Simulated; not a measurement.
## A self-consistent single point of MnO2 (P4_2/mnm, 6 atoms in the cell) with the unnamed code

Method: PBE+U, PAW files (plane waves; the unnamed code).

This input was run:

Unnamed-code input:
```yaml
crystal:
  lattice:
    - [4.447945, 0.000000, 0.000000]
    - [0.000000, 4.447945, 0.000000]
    - [0.000000, 0.000000, 2.898044]
  atoms:
    - { symbol: Mn, position: [0.000000, 0.000000, 0.000000], spin: 4.0 }
    - { symbol: Mn, position: [0.500000, 0.500000, 0.500000], spin: 4.0 }
    - { symbol: O, position: [0.304920, 0.304920, 0.000000] }
    - { symbol: O, position: [0.695080, 0.695080, 0.000000] }
    - { symbol: O, position: [0.195080, 0.804920, 0.500000] }
    - { symbol: O, position: [0.804920, 0.195080, 0.500000] }
kpoints:
  mp_grid:
    grid: [6, 6, 9]
hamiltonian:
  xc: pbe
  pseudopotentials:
    paw: { folder: ./paw }
    kind: paw
  hubbard:
    sites:
      - { species: Mn, l: d, u_eff: 3.9 }
    projectors: ortho-atomic
magnetization:
  spin_polarized: true
scf:
  occupations:
    method: methfessel_paxton
    width: 0.1
output:
  forces: true
  eigenvalues: true
  stress: true
```

Output (repeated stretches shortened):

```
WARN basis.ecutwfc = 420 eV, the default
WARN dft: RAYON_NUM_THREADS=1 ignored (pool sized by the plan → 1); use --threads N
Pseudopotentials: kind: paw
Pseudopotential: Mn, paw, valence charge 15
Pseudopotential: O, paw, valence charge 6
Crystal: 6 atoms, lattice volume = 57.336 Å³
Basis set: ecut = 420 eV, 1137 PW (Γ), exchange–correlation on 60×60×40 points (8 copies of the dense FFT grid, shifted against one another)
Bands: 38, of which v1, the nominal top of the filled ones, is band 27 counted from 1 (26 counted from 0)
Symmetry: 16 space group operations
Space group: P42/mnm (ITA 136), of the structure as read, at distance tolerance 3.9e-5 Å
Magnetic group: BNS 136.495 (UNI 1155), of the structure as read, at distance tolerance 3.9e-5 Å
k-points: 50 of 324
Initial density: superposition of atomic densities (chi_scale 0.1, normalization cell, long waves kept (reshape's long-wave potential 0.00 eV rms))
Starting moments: Σ|m| = 8 μB on 2 of 6 sites
Initial wavefunctions: pseudopotential atomic-orbital guess
Eigensolver: davidson
Functional: x = pbe(κ = 0.804, μ = 0.2195149727645171), c = pbe(β = 0.06672455060314922)
SCF iter   1: F=—  HF=-10063.006657 eV  |F-HF|=—  |Δ(HF+E_count)|=         —  Δρ=1.11e-1 (↑1.11e-1 ↓7.69e-2)  dr2=1.75e1  dr2_m=5.28e-1  M=6.347 μB ∫|m|=7.938 μB  β_m=1.00  ethr=3.10e-3  ⟨swp⟩=5.4  Hψ=13105  notcnv=0
all-band conjugate gradients solve this SCF's bands
preconditioner: auto → Kerker (q_TF=auto, 2.701 Å⁻¹)
spin=Collinear: Kerker preconditioning applied to the charge; magnetization (m = ρ↑ − ρ↓) channel mixes plain (no charge-response kernel on spin).
SCF iter   2: F=—  HF=-10061.272596 eV  |F-HF|=—  |Δ(HF+E_count)|=    1.73e0  Δρ=2.82e-2 (↑2.72e-2 ↓2.82e-2)  dr2=1.00e0  dr2_m=5.97e-2  M=6.002 μB ∫|m|=8.006 μB  β_m=1.00  ethr=3.10e-3  ⟨swp⟩=2.6  Hψ=8408  notcnv=0  defer=316
SCF iter   3: F=—  HF=-10061.541809 eV  |F-HF|=—  |Δ(HF+E_count)|=   2.69e-1  Δρ=1.93e-2 (↑1.93e-2 ↓1.79e-2)  dr2=5.57e-1  dr2_m=3.20e-3  M=6.003 μB ∫|m|=7.997 μB  β_m=1.00  ethr=1.86e-3  ⟨swp⟩=2.0  Hψ=4724  notcnv=0  defer=354
   [... lines left out ...]
SCF iter  16: F=—  HF=-10062.204262 eV  |F-HF|=—  |Δ(HF+E_count)|=   2.39e-6  S|Δr|=    0.00e0  Δρ=1.77e-5 (↑1.77e-5 ↓5.39e-6)  dr2=1.40e-7  dr2_m=3.97e-8  M=6.036 μB ∫|m|=6.861 μB  β_m=0.88  ethr=1.85e-10  ⟨swp⟩=9.8  Hψ=16695  notcnv=0
iter 17 met the thresholds in force, and the SCF goes on: an eigenvalue changes by 0.56 meV, over its tolerance of 0.50 meV (output.eigenvalues, Limitations)
SCF iter  17: F=-10062.204262 eV  HF=-10062.204262 eV  |F-HF|=2.92e-8  |Δ(HF+E_count)|=   2.55e-8  S|Δr|=    0.00e0  Δρ=5.89e-6 (↑5.89e-6 ↓4.65e-6)  dr2=4.48e-8  dr2_m=1.74e-9  M=6.036 μB ∫|m|=6.860 μB  β_m=0.94  ethr=1.85e-10  ⟨swp⟩=1.9  Hψ=11782  notcnv=0
SCF iter  18: F=-10062.204262 eV  HF=-10062.204262 eV  |F-HF|=9.70e-9  |Δ(HF+E_count)|=  1.04e-10  S|Δr|=    0.00e0  Δρ=3.49e-6 (↑3.49e-6 ↓1.39e-6)  dr2=1.02e-8  dr2_m=8.62e-10  M=6.036 μB ∫|m|=6.860 μB  ethr=8.29e-11  ⟨swp⟩=1.5  Hψ=9513  notcnv=0
SCF 1 converged in 18 iterations: F = -10062.204262 eV  dr2 = 1.02e-8
the last iteration of the SCF fills more bands at one k-point than at another: 30 at σ=↑ k=0 and 31 at σ=↑ k=1 …
WARN: an SCF from antiferromagnetic starting moments (-4.00, 4.00, 0.00, 0.00, 0.00, 0.00 Bohr magnetons, atom by atom) was not made, by what the run has read …
Stability not checked (fill_not_monotonic)
SCF converged after 18 iterations
an eigenvalue changed by more than its tolerance at an iteration that met the thresholds in force, so the SCF went on 1 time …
Magnetization: 6.0362 μB (30.0181 up, 23.9819 down)
Absolute magnetization: 6.8997 μB (∫|ρ↑−ρ↓|, with the PAW one-centre terms)
Spin contamination: 0.2129 ħ² per cell (⟨S²⟩ above its minimum at these occupations)
Per-site moments (μB) at R_I (Å): [(2.709596389980175, 0.7832601740909708), (2.7095963899801734, 0.7832601740909707), (-0.06170044260615077, 0.7832601740909707), (-0.06170044260615072, 0.7832601740909709), (-0.06170044260615034, 0.7832601740909708), [...]
Free energy (F): -10062.204262 eV
Harris-Foulkes:  -10062.204262 eV  (|F-HF|=9.70e-9)
Internal energy: -10062.204559 eV  (E = F + TS)
E sigma→0 (E₀):  -10062.204336 eV
Entropy (-TS):   0.000297 eV (0.049 meV/atom)
Fermi energy:    9.911140 eV
   [... lines left out ...]
Step filling:    the computed levels leave a gap of 0.0006 eV = 0.0 smearing widths
   [... lines left out ...]
        2.483940       0.000000       0.000000
        0.000000       2.483940       0.000000
        0.000000       0.000000       6.223615
  P = ⅓ Tr σ = 3.7305 GPa (37.305 kbar)
  The stress holds the Pulay correction. Without it, at fixed plane waves, as pw.x and ABINIT print it: P = 2.9552 GPa
--- Band table (eV; the first three rows and the last of 100) ---
  k-point 0 ↑: bands = ["-72.2277", "-72.2257", "-40.9188", "-40.9116", "-40.8887", "-40.8887", "-40.8402", "-40.8402", "-9.3297", "-7.5621", "-7.1396", "-7.1396", "1.8008", "2.4431", "2.7031", "4.1462", "4.1462", "5.2338", "5.6198", "5.6198", [...]
  k-point 1 ↑: bands = ["-72.2268", "-72.2249", "-40.9299", "-40.9231", "-40.8868", "-40.8868", "-40.8396", "-40.8396", "-9.2106", "-7.5238", "-7.1620", "-7.1620", "1.9866", "2.5908", "2.8221", "4.0051", "4.0051", "5.2380", "5.5445", "5.5542", [...]
  k-point 2 ↑: bands = ["-72.2243", "-72.2228", "-40.9578", "-40.9520", "-40.8820", "-40.8820", "-40.8382", "-40.8382", "-8.8797", "-7.4474", "-7.2191", "-7.2191", "2.4994", "3.0039", "3.1630", "3.7374", "3.7374", "5.1276", "5.2216", "5.2245", [...]
  k-point 49 ↓: bands = ["-68.7153", "-68.7153", "-37.6312", "-37.6312", "-37.4409", "-37.4409", "-37.3871", "-37.3871", "-7.6251", "-7.6251", "-7.4285", "-7.4285", "3.9626", "3.9626", "4.6341", "4.6341", "5.7903", "5.7903", "6.4690", "6.4690", [...]
Occupation matrices written to occupation_matrices
```

The run converged in 18 iterations.

The starting cell comes from a database of computed structures (which also holds hypothetical and non-ambient phases and stackings), without a prior relaxation at this level. Its lattice was rescaled by a random factor within 2.5 % of one. The magnetic order is the one reached from the typed start; others were not searched systematically. With U or open f shells several self-consistent states can exist. The program warned that, by what it read of turns of the moments, another magnetic order lies lower. With a pressure of about 4 GPa the cell is away from its equilibrium volume at this level. The unnamed code's pressure includes its estimate of the finite-basis (Pulay) stress. Without the estimate this run gives 2.96 GPa.

These are the values that this program gave, and no reference: magnets with a U can end in a higher state.

Cost on one core of a shared machine: roughly 30 s.
